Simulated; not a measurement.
The reference is ZnO in the wurtzite structure (space group P6_3mc, No. 186; a = 3.235 Å, c = 5.211 Å).

Level of theory: r2SCAN, no spin-orbit coupling, earlier PAW set.

For the base:

The gap between the host's bands comes out as 1.23 eV and the gap character comes out as direct at Γ.

Perturbation: 0.472 holes added to each cell, a density of 1.0×10^22 cm⁻³, with a uniform compensating background at fixed cell and a 300 K Fermi–Dirac width.

How does this affect the Fermi level from band edge, gap between the host's bands and gap character?

The Fermi level relative to the doped band's edge (positive inside the band; to 0.05 eV) is +0.40 eV; the gap between the host's bands rises by 0.394 eV to 1.63 eV; the gap character stays direct at Γ.

Charged cell with a jellium background: band edges are those of the host's band count, energies are not comparable with the neutral cell, and many-body gap narrowing is missing. Whether these cells are dynamically stable was not tested.
